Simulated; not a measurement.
Starting structure for NH3 on the 1x1 (110) surface of 3C silicon carbide (cut with top plane C + Si), one in a 2x2 cell, started at the site 'hollow Si'.

Host crystal: 3C silicon carbide, with a band gap (PBE, scalar-relativistic without spin-orbit coupling).

```
CELL_PARAMETERS angstrom
      6.19426     0.00000     0.00000
      0.00000     8.76000     0.00000
      0.00000     0.00000    27.00000
ATOMIC_POSITIONS crystal
  C  0.00000 0.36841 0.35704
  C  0.00000 0.86841 0.35704
  C  0.50000 0.36841 0.35704
  C  0.50000 0.86841 0.35704
  Si 0.25000 0.27125 0.36602
  Si 0.25000 0.77125 0.36602
  Si 0.75000 0.27125 0.36602
  Si 0.75000 0.77125 0.36602
  C  0.25000 0.11854 0.41341
  C  0.25000 0.61854 0.41341
  C  0.75000 0.11854 0.41341
  C  0.75000 0.61854 0.41341
  Si 0.00000 0.99658 0.41191
  Si 0.00000 0.49658 0.41191
  Si 0.50000 0.99658 0.41191
  Si 0.50000 0.49658 0.41191
  C  0.00000 0.37268 0.47117
  C  0.00000 0.87268 0.47117
  C  0.50000 0.37268 0.47117
  C  0.50000 0.87268 0.47117
  Si 0.25000 0.24764 0.47189
  Si 0.25000 0.74764 0.47189
  Si 0.75000 0.24764 0.47189
  Si 0.75000 0.74764 0.47189
  C  0.25000 0.12267 0.52883
  C  0.25000 0.62267 0.52883
  C  0.75000 0.12267 0.52883
  C  0.75000 0.62267 0.52883
  Si 0.00000 0.99762 0.52811
  Si 0.00000 0.49762 0.52811
  Si 0.50000 0.99762 0.52811
  Si 0.50000 0.49762 0.52811
  C  0.00000 0.36850 0.58659
  C  0.00000 0.86850 0.58659
  C  0.50000 0.36850 0.58659
  C  0.50000 0.86850 0.58659
  Si 0.25000 0.24654 0.58809
  Si 0.25000 0.74654 0.58809
  Si 0.75000 0.24654 0.58809
  Si 0.75000 0.74654 0.58809
  C  0.25000 0.11836 0.64296
  C  0.25000 0.61836 0.64296
  C  0.75000 0.11836 0.64296
  C  0.75000 0.61836 0.64296
  Si 0.00000 0.02120 0.63398
  Si 0.00000 0.52120 0.63398
  Si 0.50000 0.02120 0.63398
  Si 0.50000 0.52120 0.63398
  N  0.00000 0.11836 0.71185
  H  0.15175 0.11836 0.72593
  H  0.92412 0.21129 0.72593
  H  0.92412 0.02543 0.72593
```

Level of theory: PBE (plane waves to 420 eV, PAW).

Slab: 52 atoms, 7.7 Å thick at the start under the adsorbate (thin: gaps and levels are the slab's own); k 3x3x1, smearing 0.01 eV, dipole-corrected; 24 atoms held, the rest relaxed; no symmetry held; no spin, no spin-orbit, no U, no dispersion correction. Held atoms (counted from 1): 1, 2, 3, 4, 5, 6, 7, 8, 9, 10, 11, 12, 13, 14, 15, 16, 17, 18, 19, 20, 21, 22, 23, 24.

### Question
Which atoms move most when this structure relaxes, how far, and what energy is gained?

### Answer
the energy falls by 2.90 eV. At the end it is bonded to Si. In PBE it is, or lies within 0.03 eV of, the lowest of the starts that converged. Moves over a fifth of the largest (Å, atoms counted from 1):

| atom | Δx | Δy | Δz |
|---|---|---|---|
| H50 | -0.12 | -2.81 | -0.96 |
| H51 | 0.47 | -2.51 | 0.07 |
| H52 | -0.35 | -2.00 | -0.96 |
| N49 | 0.00 | -2.16 | -0.47 |

Path of the relaxation:

| step | E − E_final (eV) |
|---|---|
| 1 | 2.902 |
| 4 | 1.621 |
| 8 | 0.998 |
| 11 | 0.685 |
| 14 | 0.378 |
| 17 | 0.128 |
| 21 | 0.008 |
| 24 | 0.000 |
